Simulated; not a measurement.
System: CaF2 (Pnma, No. 62, 12 atoms in the cell; start mp-10464; a measured phase of this formula has another space group). Method: G0W0@PBEsol (plane waves, hard PAW, contour deformation, complete-basis limit).

Settings: largest k mesh 4×8×4 (not extrapolated in the mesh).

Cell (relaxed with PBEsol):

```yaml
crystal:
  lattice:
    - [5.90324, 0.00000, 0.00000]
    - [0.00000, 3.56372, 0.00000]
    - [0.00000, 0.00000, 6.95177]
  atoms:
    - { symbol: Ca, position: [0.25049, 0.25000, 0.89156] }
    - { symbol: Ca, position: [0.74951, 0.75000, 0.10844] }
    - { symbol: Ca, position: [0.24951, 0.75000, 0.39156] }
    - { symbol: Ca, position: [0.75049, 0.25000, 0.60844] }
    - { symbol: F, position: [0.48159, 0.25000, 0.16282] }
    - { symbol: F, position: [0.51841, 0.75000, 0.83718] }
    - { symbol: F, position: [0.01841, 0.75000, 0.66282] }
    - { symbol: F, position: [0.98159, 0.25000, 0.33718] }
    - { symbol: F, position: [0.64207, 0.75000, 0.42435] }
    - { symbol: F, position: [0.35793, 0.25000, 0.57565] }
    - { symbol: F, position: [0.85793, 0.25000, 0.92435] }
    - { symbol: F, position: [0.14207, 0.75000, 0.07565] }
```

Q: Estimate the band gap that the calculation returns.

A: 
- band gap: 11.58 eV (direct)

Note: the gap holds a correction of +0.54 eV to the complete basis.

Static lattice: no zero-point or thermal effects.

A start named mp-… is a Materials Project structure, which need not be a measured phase.
